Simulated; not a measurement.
Start from AlAs in the zinc blende structure (space group F-43m, No. 216; a = 5.675 Å).

Modification: every Al is replaced by B; the structure is relaxed again.

Levels (PAW): PBEsol (420 eV, no SOC); r2SCAN (500 eV, spin-orbit coupling left out); HSE06 (420 eV, no SOC).

One geometry, relaxed with PBEsol, under each level:

Notes on the quantities. hole mass: degenerate bands, along [100].

```csv
level,band gap,lowest conduction level above the VBM at special points,electron mass,hole mass,pressure
PBEsol,1.08 eV,X 1.31 eV; U 1.95 eV; K 1.95 eV; L 2.68 eV,"1.1 mₑ along k, 0.21 mₑ across (off the special points)",0.23 mₑ (at Γ),0.00 GPa
r2SCAN,1.37 eV,X 1.60 eV; U 2.28 eV; K 2.28 eV; L 3.00 eV,"1.0 mₑ along k, 0.21 mₑ across (off the special points)",0.22 mₑ (at Γ),1.45 GPa
HSE06,___,___,–,–,–
```

Q: Give the withheld HSE06 results.

A: 
- HSE06, band gap: 1.82 eV
- HSE06, lowest conduction level above the VBM at special points: X 2.06 eV; U 2.75 eV; K 2.75 eV; Γ 4.12 eV

Single points use the geometry relaxed with PBEsol. Their cutoffs differ, which shifts pressures a little. The hybrid gap comes from the SCF mesh plus the semilocal run's edge points and a few special points and is an upper bound. Masses are band curvatures over ±0.01 Å⁻¹ around the edge. Along k means along the line from Γ to the band edge. Stability against distortions was not tested.
